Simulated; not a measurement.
# Element substitutions in LaAs

Base system: LaAs in the rock salt structure (space group Fm-3m, No. 225; a = 6.201 Å; a model cell).

Each row replaces one element on all its sites; cell and atoms are relaxed.

Computed with plane-wave PAW DFT at the r2SCAN level (unnamed code 500 eV), scalar-relativistic without spin-orbit coupling.

Only one of these keeps a band gap. Which?
A. La → Ba
B. As → B
C. As → P

C, As → P. Computed: As → P: 0.11 eV; As → B: zero; La → Ba: zero

Whether these cells are dynamically stable was not tested. As relaxed here, LaB and BaAs are hypothetical phases, not in the database extracts checked. All final runs are without spin polarisation. An odd electron count without spin: BaAs. A zero or small gap of LaP and LaAs can be the functional's error rather than a property of the material.
